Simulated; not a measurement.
Consider Na in the bcc (W type) structure (space group Im-3m, No. 229; a = 4.1993 Å; relaxed with 0.1 eV smearing). Axes: x, y, z lie along the cube axes.

Computed with PBE, without spin-orbit coupling.

The change: an isotropic linear strain of +2.50 %, atoms relaxed at fixed cell.

Task: Predict the stress tensor and what it implies for the stiffness.

Result: Stress of the strained cell less that of the base (GPa, compression positive):
```
   -0.5     0.0     0.0
    0.0    -0.5     0.0
    0.0     0.0    -0.5
```

Then B = −ΔP/(ΔV/V₀) with ΔV/V₀ = 0.0769 gives secant stiffness values (nonlinear terms included at this strain): B ≈ 6.5 GPa.

As a check, the harmonic strain energy −½ V₀ Δσ:ε is 4.3 meV/atom; the computed energy rise is 4.7 meV/atom.

No phonon test of stability was made.
